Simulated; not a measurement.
## ZrSe2: isotropic strain +1.22 %

Consider ZrSe2 in the CdI2 type structure (space group P-3m1, No. 164; a = 3.660 Å, c = 5.841 Å; layered, stacked along the Cartesian z axis; relaxed with 0.1 eV smearing).

One thing is altered: an isotropic linear strain of +1.22 %; the atoms relax in the strained cell.

All numbers come from an electronic-structure code, PBEsol-D3(BJ), PAW, cutoff 420 eV, without spin-orbit coupling, earlier PAW set. k-mesh 18×18×10 (Γ-centred); smearing 0.1 eV (Fermi–Dirac).

- Shortest interatomic distance: 2.667 Å (base 2.656 Å)
- Energy relative to the base (free energy F): +4.2 meV/atom
- Pressure (mean of the normal stresses, compression positive): -1.6 GPa (base 0.0 GPa)
- Band gap: zero (base zero)
- Largest internal atomic displacement: 0.034 Å

Cost of the whole job for the changed cell (relaxation, final SCF and bands): about 60 core-seconds (a rough figure).

Whether these cells are dynamically stable was not tested. The final runs are not spin-polarised. Real ZrSe2 is a semiconductor with a clearly larger cell, above all along the stacking axis: the zero gap and the short lattice constants are misses of this calculation.
